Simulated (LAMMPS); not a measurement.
Pressure dependence of Ag (fcc) at 1610 K, from the melt.

Computed with classical MD, pair style meam, file library.meam (library.meam-Ag), run in LAMMPS.

```csv
P (GPa),state,volume,coordination number,self-diffusion coefficient of Ag (not corrected for cell size),viscosity
0,liquid,20.98 ± 0.02 Å³/atom,9.2 (counted to 3.58 Å),(6.0 ± 0.1) × 10^-5 cm²/s,1.6 ± 0.2 mPa s
2,liquid,19.390 ± 0.009 Å³/atom,10.1 (counted to 3.58 Å),(4.80 ± 0.06) × 10^-5 cm²/s,2.1 ± 0.5 mPa s
5,liquid,18.084 ± 0.002 Å³/atom,14.0 (counted to 3.98 Å),(3.7 ± 0.1) × 10^-5 cm²/s,3.2 ± 0.2 mPa s
```

Caution: the potential MEAM library.meam-Ag is a first-neighbour MEAM set with a 4 Å cutoff, used here without a parameter file and away from the static properties it was fitted to.

Caution (rows 2; 5): a run this short can hold a crystal over, or a liquid under, the potential's own melting point, which these runs don't give.

Estimate the isothermal bulk modulus at zero pressure. A parabola P(ln V) through the three points gives −dP/d ln V = 16 GPa at zero pressure. This is too low: the volume fluctuations of the 0 GPa run give 24 ± 2 GPa. Three points this far apart don't fix the slope at the end of the range.

The coordination number at 5 GPa is counted to a longer radius than the other two, so its jump isn't a measure of compression alone.

States go by the mean squared displacement: a species diffuses where it passes 1.5 Å², still rises and gives D over 1e-6 cm²/s; a crystal has left its structure where atoms lie 0.35 Å off their sites on average or a cubic box changes its shape by 3 %, or the axial ratios of another lie 8 % off the starting cell's, which the potential's own relaxation can also do.

Errors of D are the spread over four groups of atoms in one short run; a floor of about 5 %, a picked value, is safer.

The ± values are statistical; the model's systematic error is not in them.
